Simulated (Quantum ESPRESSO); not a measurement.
## Cost against accuracy: K_POINTS for AlCo (P1, 2 atoms in the cell)

```
CELL_PARAMETERS angstrom
      2.81940     0.00000     0.00000
      0.00000     2.81940     0.00000
      0.00000     0.00000     2.81940
ATOMIC_POSITIONS crystal
  Al 0.00450 0.99954 0.99619
  Co 0.49550 0.50046 0.50381
```

Method: PBE, PSlibrary PAW (PBE) pseudopotentials (plane waves; Quantum ESPRESSO).

Base settings: ecutwfc = 50 Ry; ecutrho = 300 Ry; occupations = smearing; smearing = mp; degauss = 0.019992 Ry; potentials = {Al: Al.pbe-n-kjpaw_psl.1.0.0.UPF, Co: Co.pbe-n-kjpaw_psl.1.0.0.UPF}; K_POINTS = automatic 8 8 8 0 0 0; conv_thr = 1e-10 Ry; mixing_beta = 0.7.

Misses are taken against the tightest run, automatic 18 18 18 0 0 0, which need not be fully converged itself. The energy is the free energy per atom.

The count of work is k-points × plane waves × bands × iterations; it is no time, and leaves out set-up, grids and terms that scale otherwise. Core times come from one kind of shared machine and are given to one figure; runs under 30 s give none.

The starting cell comes from a database of computed structures (which also holds hypothetical and non-ambient phases and stackings), without a prior relaxation at this level. Its atoms were displaced at random from the sites of space group no. 221. Spin polarisation is off. In the base run, with a pressure of about 6 GPa the cell is away from its equilibrium volume at this level.

The runs (K_POINTS): automatic 1 1 1 0 0 0 | automatic 2 2 2 0 0 0 | automatic 3 3 3 0 0 0 | automatic 4 4 4 0 0 0 | automatic 5 5 5 0 0 0 | automatic 7 7 7 0 0 0 | automatic 8 8 8 0 0 0 | automatic 9 9 9 0 0 0 | automatic 11 11 11 0 0 0 | automatic 13 13 13 0 0 0 | automatic 15 15 15 0 0 0 | automatic 18 18 18 0 0 0.

Task: Which is the coarsest setting among those run that, with all tighter ones, holds the energy within 10 meV/atom of the reference, and what does it save?

Result: automatic 5 5 5 0 0 0, off by 9.0 meV/atom; it needs 0.019 of the reference's count of work.

Task: Which is the coarsest setting among those run that, with all tighter ones, holds the energy within 0.5 meV/atom of the reference, and what does it save?

Result: automatic 13 13 13 0 0 0, off by 0.05 meV/atom; it needs 0.38 of the reference's count of work and about 0.4 of the reference's time.

Task: For at most 0.05 times the reference's count of work, which run misses the energy least?

Result: automatic 5 5 5 0 0 0, with a miss of 9.0 meV/atom at a count of 0.019.

Task: What does the step from automatic 5 5 5 0 0 0 to automatic 9 9 9 0 0 0 buy?

Result: It takes the miss in the energy from 9.0 to 0.81 meV/atom, for 5.9 times the count of work.

| K_POINTS | energy less reference (meV/atom) | pressure less reference (GPa) | largest difference in the force on any atom (eV/Å) | count of work / reference | core time / reference (rough) |
|---|---|---|---|---|---|
| automatic 1 1 1 0 0 0 | 460.96 | -24.36 | 0.410 | 0.00093 | – |
| automatic 2 2 2 0 0 0 | 210.25 | 8.95 | 0.064 | 0.0027 | – |
| automatic 3 3 3 0 0 0 | -90.28 | -2.60 | 0.011 | 0.0039 | – |
| automatic 4 4 4 0 0 0 | 65.96 | 1.61 | 0.000 | 0.013 | – |
| automatic 5 5 5 0 0 0 | -9.04 | -0.44 | 0.003 | 0.019 | – |
| automatic 7 7 7 0 0 0 | -2.32 | -0.24 | 0.001 | 0.058 | – |
| automatic 8 8 8 0 0 0 | 2.64 | 0.12 | 0.000 | 0.089 | – |
| automatic 9 9 9 0 0 0 | -0.81 | -0.01 | 0.000 | 0.11 | – |
| automatic 11 11 11 0 0 0 | 0.64 | 0.01 | 0.000 | 0.19 | 0.2 |
| automatic 13 13 13 0 0 0 | -0.05 | 0.00 | 0.000 | 0.38 | 0.4 |
| automatic 15 15 15 0 0 0 | 0.14 | 0.01 | 0.000 | 0.58 | 0.6 |
| automatic 18 18 18 0 0 0 | 0.00 | 0.00 | 0.000 | 1.0 | 1 |
